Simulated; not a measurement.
A structure of Si 3C slid on a glide plane off equilibrium:

```xyz
12
Lattice="3.8679 0.0000 0.0000 -1.9339 3.3497 0.0000 1.5471 0.0000 18.9486" Properties=species:S:1:pos:R:3 pbc="T T T"
Si     0.0000     0.0000     0.0000
Si     0.0000     0.0000     2.3686
Si     0.0000     2.2331     3.1581
Si     0.0000     2.2331     5.5267
Si     0.0000     4.4662     6.3162
Si     0.0000     4.4662     8.6848
Si     0.0000     0.0000     9.4743
Si     0.0000     0.0000    11.8429
Si     0.0000     2.2331    12.6324
Si     0.0000     2.2331    15.0010
Si     0.0000     4.4662    15.7905
Si     0.0000     4.4662    18.1591
```

Computed with PBE (plane waves to 420 eV, PAW). No spin–orbit coupling. Its k-point mesh 9×9×2, Fermi–Dirac width 0.01 eV.

Problem. What forces act on the atoms (eV/Å, in the order given)?

Solution. 
```
atom       Fx       Fy       Fz
----  -------  -------  -------
Si1   -14.953  -42.449   30.374
Si2    -0.073   -0.312    0.057
Si3    -0.006    0.026   -0.011
Si4    -0.010   -0.043   -0.019
Si5     0.003    0.011    0.002
Si6    -0.004   -0.007   -0.003
Si7     0.004    0.007    0.003
Si8    -0.003   -0.011   -0.002
Si9     0.010    0.043    0.019
Si10    0.006   -0.026    0.011
Si11    0.073    0.312   -0.057
Si12   14.953   42.449  -30.374
```
